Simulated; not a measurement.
A run: ZrSiO4 with a change (pressure 60 GPa); r2SCAN, PAW, 500 eV (spin-orbit coupling left out), earlier PAW set.

Input:

Input:
```yaml
crystal:
  lattice:
    - [-3.1418011787, 3.1418011787, 2.8806334248]
    - [3.1418011787, -3.1418011787, 2.8806334248]
    - [3.1418011787, 3.1418011787, -2.8806334248]
  atoms:
    - { symbol: O, position: [0.1335557003, 0.3217817886, 0.8117739116] }
    - { symbol: O, position: [0.6164442997, 0.9282182114, 0.6882260884] }
    - { symbol: O, position: [0.239992123, 0.9282182114, 0.3117739116] }
    - { symbol: O, position: [0.510007877, 0.3217817886, 0.1882260884] }
    - { symbol: O, position: [0.6782182114, 0.8664442997, 0.1882260884] }
    - { symbol: O, position: [0.0717817886, 0.760007877, 0.6882260884] }
    - { symbol: O, position: [0.0717817886, 0.3835557003, 0.3117739116] }
    - { symbol: O, position: [0.6782182114, 0.489992123, 0.8117739116] }
    - { symbol: Si, position: [0.5, 0.5, 0] }
    - { symbol: Si, position: [0.25, 0.75, 0.5] }
    - { symbol: Zr, position: [0.75, 0.25, 0.5] }
    - { symbol: Zr, position: [0, 0, 0] }
basis: { ecutwfc: 500, ecutrho_ratio: 4, xc_grid: 4, fft_grid_basis: typed }
kpoints: { mp_grid: { grid: [6, 6, 6] } }
hamiltonian:
  xc: r2scan
  dispersion: none
  pseudopotentials: { paw: { folder: ./paw }, kind: paw }
scf: { occupations: { method: fermi_dirac, width: 0.05 } }
relax: { f_tol: 0.01, max_steps: 60, cell: { stress_tol: 0.02, p_target: 60 } }
output: { forces: true, stress: true }
checkpoint: { write: state.ck, write_every: 1000 }
```

Output (explanatory and most iteration lines left out):

```
Relaxation: its limit of steps is 60 (relax.max_steps)
Pseudopotential: O, paw, valence charge 6
Pseudopotential: Si, paw, valence charge 4
Pseudopotential: Zr, paw, valence charge 12
Crystal: 12 atoms, lattice volume = 113.738 Å³
Basis set: ecut = 500 eV, 2895 PW (Γ), exchange–correlation on 160×160×160 points (64 copies of the dense FFT grid, shifted against one another)
Bands: 52, of which v1, the nominal top of the filled ones, is band 40 counted from 1 (39 counted from 0)
Symmetry: 16 space group operations
Space group: I41/amd (ITA 141), of the structure as read, at distance tolerance 4.8e-5 Å
k-points: 30 of 216
Functional: x = r2scan, c = r2scan; τ floored in thin density (d = 2e-4 eV/Å³)
SCF iter   1: F=—  HF=-14237.582048 eV  |F-HF|=—  |Δ(HF+E_count)|=         —  Δρ=1.17e-1  dr2=1.57e1  dr2_τ=2.23e0  ethr=3.10e-3  ⟨swp⟩=6.0  Hψ=6429  notcnv=0  defer=1
SCF iter   2: F=—  HF=-14234.892721 eV  |F-HF|=—  |Δ(HF+E_count)|=    2.69e0  Δρ=4.84e-2  dr2=2.55e0  dr2_τ=2.69e-1  ethr=3.10e-3  ⟨swp⟩=2.7  Hψ=3037  notcnv=0  defer=142
SCF 1 converged in 8 iterations: F = -14235.029296 eV  dr2 = 3.41e-9
relax step   1: F+E_penalty+E_count = -14235.02929599 eV  Δ(F+E_penalty+E_count) = +0.000e0 eV  max|allowed force component| = 2.212e-3 eV/Å  Δτ_max = 0.0000 Å  P = +45.013 GPa  Ω = 113.738 Å³  (8 SCF iters, dr2 threshold 1.00e-7 eV, accepted)
[... steps on the carried basis left out ...]
relax step  10: F+E_penalty+E_count = -14233.78132167 eV  Δ(F+E_penalty+E_count) = -1.145e-5 eV  max|allowed force component| = 1.377e-5 eV/Å  Δτ_max = 0.0000 Å  P = +60.000 GPa  Ω = 109.916 Å³  stress off target by 2.53e-4 GPa  SCF on the basis re-selected at this cell (its energy is not comparable with the rows above)  (4 SCF iters)
SCF converged after 4 iterations
Free energy (F): -14233.781322 eV
Internal energy: -14233.781322 eV  (E = F + TS)
E sigma→0 (E₀):  -14233.781322 eV
Fermi energy:    13.261097 eV
--- Forces (eV/Å), atoms counted from 1 ---
  atom   1  O      0.00000000    -0.00001114    -0.00001377
  atom   2  O      0.00000000     0.00001114     0.00001377
  atom   3  O     -0.00000000    -0.00001114     0.00001377
  atom   4  O      0.00000000     0.00001114    -0.00001377
  atom   5  O      0.00001114     0.00000000     0.00001377
  atom   6  O      0.00001114    -0.00000000    -0.00001377
  atom   7  O     -0.00001114     0.00000000    -0.00001377
  atom   8  O     -0.00001114     0.00000000     0.00001377
  atom   9  Si     0.00000000     0.00000000     0.00000000
  atom  10  Si     0.00000000     0.00000000     0.00000000
  atom  11  Zr     0.00000000    -0.00000000     0.00000000
  atom  12  Zr     0.00000000    -0.00000000     0.00000000
--- Stress (GPa, compression-positive) ---
       59.999747       0.000000       0.000000
        0.000000      59.999747      -0.000000
        0.000000      -0.000000      59.999820
  P = ⅓ Tr σ = 59.9998 GPa (599.998 kbar)
--- Relaxed structure (8 steps of the walk, 8 accepted, 2 SCFs on fresh bases) ---
  cell:  # Å, volume = 109.9155 Å³
    - [-3.105141272404327, 3.105141272404327, 2.8499444421198823]
    - [3.105141272404327, -3.105141272404327, 2.8499444421198823]
    - [3.105141272404327, 3.105141272404327, -2.8499444421198823]
  atoms:
    - { symbol: O, position: [0.13290309297174568, 0.32179677295633824, 0.8111063200154074] }
    - { symbol: O, position: [0.6170969070282545, 0.928203227043662, 0.6888936799845926] }
    - { symbol: O, position: [0.23930954705906937, 0.928203227043662, 0.31110632001540756] }
    - { symbol: O, position: [0.5106904529409309, 0.3217967729563383, 0.18889367998459253] }
    - { symbol: O, position: [0.6782032270436621, 0.8670969070282546, 0.18889367998459253] }
    - { symbol: O, position: [0.07179677295633827, 0.7606904529409307, 0.6888936799845925] }
    - { symbol: O, position: [0.07179677295633828, 0.3829030929717457, 0.3111063200154075] }
    - { symbol: O, position: [0.678203227043662, 0.48930954705906926, 0.8111063200154076] }
    - { symbol: Si, position: [0.5, 0.5, -9.094542629800641e-20] }
    - { symbol: Si, position: [0.24999999999999997, 0.7500000000000001, 0.5000000000000001] }
    - { symbol: Zr, position: [0.7500000000000001, 0.24999999999999997, 0.5000000000000001] }
    - { symbol: Zr, position: [1.2080862225698275e-20, -1.1284563503038618e-20, -9.094542629800663e-20] }
```

Load acts through the strain it causes; cell and atoms are relaxed under it. Stability against distortions was not tested. Competing high-pressure phases were not computed. The cell was made from ZrSiO₄ (space group I4_1/amd, No. 141) by this change: pressure 60 GPa.
